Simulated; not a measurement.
# K2S under a change: biaxial strain −1.67 %, plane normal [111], relaxed out of plane

Start from K2S in the anti-fluorite structure (space group Fm-3m, No. 225; a = 7.462 Å). Axes: x, y, z lie along the cube axes.

Now apply this change: compressive biaxial strain of 1.67 % in the plane normal to [111], as in epitaxy on a mismatched substrate; the out-of-plane cell vector and the atoms relax.

Level of theory: PBE (PAW; 420 eV plane waves; scalar-relativistic without spin-orbit coupling). Settings: 8×8×8 k-points, 0.05 eV Fermi–Dirac smearing.

The volume per atom falls by 0.64 Å³ (34.62 Å³ → 33.98 Å³) and the space group goes from Fm-3m (No. 225) to R-3m (No. 166). The energy increases by 2.0 meV/atom and the band gap grows by 0.03 eV to 2.35 eV. The gap character comes out as indirect, F → Γ and the smallest direct gap goes up by 0.04 eV, from 2.50 eV to 2.54 eV. The electron mass stays 0.36 mₑ (at Γ) and the out-of-plane strain amounts to +1.50 %. The ratio −ε⊥/ε∥ is 0.90 and the mean in-plane stress (compression positive) is +0.6 GPa.

Cost of the whole job for the changed cell (relaxation, final SCF and bands): around 28 core-seconds (rough).

Masses are band curvatures over ±0.01 Å⁻¹ around the edge. Stability against distortions was not tested. k-point labels follow each cell's own Brillouin zone.
